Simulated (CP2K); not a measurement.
## A short convergence ladder for BAs (R3m, 2 atoms in the cell)

```yaml
crystal:
  lattice:
    - [3.36983, 0.00000, 0.00000]
    - [1.68491, 2.91836, 0.00000]
    - [1.68491, 0.97279, 2.75145]
  atoms:
    - { symbol: B, position: [0.00606, 0.00606, 0.00606] }
    - { symbol: As, position: [0.25000, 0.25000, 0.25000] }
```

Base method: PBE, GPW, DZVP-MOLOPT-SR-GTH basis, GTH-PBE potentials (GTH_POTENTIALS) (CP2K).

Base settings: CUTOFF = 400 Ry; REL_CUTOFF = 50 Ry; SMEAR/METHOD = FERMI_DIRAC; ELECTRONIC_TEMPERATURE = 232.09 K; KPOINTS/SCHEME = MONKHORST-PACK 4 4 4; GAMMA_CENTERED = T; XC_FUNCTIONAL = PBE; B/BASIS_SET = DZVP-MOLOPT-SR-GTH-q3; B/POTENTIAL = GTH-PBE-q3; As/BASIS_SET = DZVP-MOLOPT-SR-GTH-q5.

**The width of Fermi-Dirac smearing**

The mesh stays at the base's, so the ladder's end is converged at best in this setting alone.

Only quantities that move along the ladder and can be compared are tabulated.

| ELECTRONIC_TEMPERATURE | free energy less the last step's (meV/atom) | pressure (GPa) | largest difference of a force vector from the last step's (eV/Å) |
|---|---|---|---|
| 11604.5 K | -256.57 | 8.78 | 0.277 |
| 5802.26 K | -29.62 | 5.69 | 0.130 |
| 2320.9 K | -1.06 | 5.53 | 0.025 |
| 1160.45 K | 0.00 | 5.56 | 0.000 |

Widest ELECTRONIC_TEMPERATURE that holds the pressure within 1 GPa of the last step, with all finer ones: 5802.26 K; the step before is off by 3.2 GPa.

Widest ELECTRONIC_TEMPERATURE that holds the forces within 0.02 eV/Å: not settled: the last two steps still differ by 0.025 eV/Å, over half the tolerance, so the ladder does not show it.

Widest ELECTRONIC_TEMPERATURE that holds the free energy within 5 meV/atom of the last step, with all finer ones: 2320.9 K; the step before is off by 30 meV/atom.

On the base run: the starting cell has typed, rounded lattice constants, without a prior relaxation at this level. Its lattice was rescaled by up to half a per cent. One atom was moved a little off its site on purpose. Values carry the incompleteness of an atom-centred basis. In the base run, with a pressure of about 6 GPa the cell is away from its equilibrium volume at this level.
